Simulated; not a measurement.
Step by step: formation energy of the neutral O_N in GaN (wurtzite, P6₃mc)

This concerns the formation energy of the neutral O_N in GaN (wurtzite, P6₃mc). Reaction: 36 GaN (wurtzite) + 1/2 O2 (gas) → cell A + 1/2 N2 (gas).

A: a supercell of 72 sites of GaN (wurtzite, P6₃mc) with O on a N site (4 Ga at 2.04–2.06 Å); an odd number of electrons; spin state with PBE: no moments.

Setting: static, neutral cells (PAW) whose structures rest at the PBE level. The program runs with its default PAW set. Other levels take these structures. The lattices are those relaxed with PBE, so at other levels the solids can be strained, which adds to the spread. Larger cells are relaxed from a start prepared with the learned potential CHGNet, on a coarser mesh till forces fall under 0.03 eV/Å, which some starts already meet. A dispersion term (D3(BJ), or D4 for r2SCAN) was computed beside these levels and is taken off wherever the name lacks it. The PAW files were made for PBE and serve at the other functionals too. Space groups of crystals are read within 0.01 Å. Mesh and cell size may move defect energies by 0.1 eV or more. The value holds for the reservoirs listed; other chemical potentials shift it. Cell A has symmetry P3m1 within 0.02 Å and got no random move, so less symmetric positions, which may lie lower, weren't tried.

Total energies of the cells in eV, at zero smearing width. They compare only within one column; the weights balance every element.

```
cell            atoms  weight            PBE           RPBE
--------------  -----  ------  -------------  -------------
A: GaN:O_N         72      +1  -150227.11540  -150480.47197
GaN (wurtzite)     72      −1  -150045.06830  -150298.24386
N2 (gas)            2    +1/2     -768.02626     -771.50821
O2 (gas)            2    −1/2    -1129.93688    -1133.88935
```

PBE: (-150227.11540) − (-150045.06830) + 1/2 × (-768.02626) − 1/2 × (-1129.93688) = -1.092 eV.

RPBE: (-150480.47197) − (-150298.24386) + 1/2 × (-771.50821) − 1/2 × (-1133.88935) = -1.038 eV.

What follows from the PBE value: The value above is the N-rich limit, with N2 (gas) as reservoir. The host forms with -0.44 eV/atom at this level, so before it gives way to its other element Δμ(N) can go down to -0.44 × 2 = -0.88 eV (other compounds may narrow the range). The defect releases 1 N, so the N-poor limit is -1.09 + 1 × (-0.88) = -1.97 eV.
